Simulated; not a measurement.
This concerns the energy of the reaction as written. Reaction: 2 Se (P3₁21) + W (bcc) → cell A. The sign is products less reactants.

Cell A: a layer of WSe2 (P6₃/mmc), 3 atoms, hexagonal cell of 3.28 Å (9.3 Å²), symmetry P-6m2, 3.4 Å thick under 16 Å of vacuum, in-plane vectors held at the crystal's; planes from bottom to top: Se | W | Se; all atoms within 0.5 Å of the crystal's sites, so no reconstruction; spin state with PBE: run without spin, k-point mesh 10×10×1.
```
CELL_PARAMETERS angstrom
      3.27903     0.00000     0.00000
     -1.63952     2.83973     0.00000
      0.00000     0.00000    19.09449
ATOMIC_POSITIONS crystal
  Se 0.33333 0.66667 0.41164
  W  0.66667 0.33333 0.50000
  Se 0.33333 0.66667 0.58836
```

Reference: Se (P3₁21), 3 atoms in the cell, k-point mesh 12×12×8 on the run's own vectors. Conventional cell: a = b = 4.0658 Å, c = 5.1310 Å, α = β = 90.00°, γ = 120.00°.

Reference: W (bcc, Im-3m), 1 atom in the cell; spin state with PBE: run without spin, k-point mesh 26×26×26 on the run's own vectors. Conventional cell: a = b = c = 3.159 Å, α = β = γ = 90.00°.

Computed with an electronic-structure code (plane waves, PAW), the program's default PAW set, cutoff 420 eV, 500 eV for r2SCAN. The structures are at rest with PBE+D3(BJ), within the held lattices; other levels are single points on them. HSE06 runs on coarser k-point meshes, mended by the PBE difference between the two meshes. Some cells are metallic or hold partly filled levels, where a hybrid on a coarse mesh is less sure. Neutral cells; Fermi-Dirac smearing of at most 0.10 eV in the solids, energies taken to zero width. The lattices are those relaxed with PBE+D3(BJ), so at other levels the solids can be strained, which adds to the spread. A dispersion term (D3(BJ), or D4 for r2SCAN) was computed beside these levels and is taken off wherever the name lacks it. Static lattices, no vibrational contributions. Spin-orbit coupling is left out. No Hubbard U is applied.

Task: Give the value at the level PBE.

Result: -1.73 eV, for 2 Se (P3₁21) + W (bcc) → cell A.

Task: What do the other levels give, and how wide is the spread?

Result: 
| Functional | value (eV) | less PBE |
|---|---|---|
| PBE+D3(BJ) | -1.34 | 0.39 |
| r2SCAN | -1.86 | -0.13 |
| r2SCAN+D4 | -1.70 | 0.03 |
| HSE06 | -2.03 | -0.30 |

The levels span 0.69 eV, from HSE06 (-2.03) to PBE+D3(BJ) (-1.34).

The program is a first-principles code.
